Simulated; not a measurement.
# Competing hops of interstitial H in wurtzite AlN with all lengths changed by -1 %, charge state +1

Consider interstitial H in wurtzite AlN with all lengths changed by -1 %, charge state +1. Computed with PBE, PAW (plane waves to 420 eV).

72-site cell at the strained lattice (strain from the relaxed PBE one, atoms relaxed), a 2×2×2 k-point mesh shifted by half a step along c, smearing 0.01 eV, spin-restricted, no finite-size correction. Static, classical nuclei. The charge state is imposed; whether it is stable for some Fermi level was not computed. Sites that were not tried may lie lower.

```json
[
 {"Route": "a concerted move, in which H travels most", "Start site over the lowest site run (eV)": "0.04", "Hop (Å)": "1.16", "Forward barrier (eV)": "0.09", "Backward barrier (eV)": "0.13", "Neighbours at the start": "2 Al at 1.98, Al at 2.04; N at 1.04 Å", "Neighbours at the saddle": "Al at 1.90, Al at 2.08, Al at 2.14; N at 1.03 Å", "Saddle order": "not checked"},
 {"Route": "H moves alone to another site", "Start site over the lowest site run (eV)": "0.04", "Hop (Å)": "1.18", "Forward barrier (eV)": "0.67", "Backward barrier (eV)": "0.67", "Neighbours at the start": "2 Al at 1.98, Al at 2.04; N at 1.04 Å", "Neighbours at the saddle": "Al at 1.72; 2 N at 1.41 Å", "Saddle order": "not checked, on a symmetry element"}
]
```

Paths come from nudged elastic bands with a climbing image. Of the routes that converged and passed our checks, the lowest saddle point lies 0.13 eV above the lowest of the sites run (a concerted move, in which H travels most); other sites, such as split forms, and other routes may lie lower. A band can be held on a symmetry element, so unchecked saddle points there may be too high.
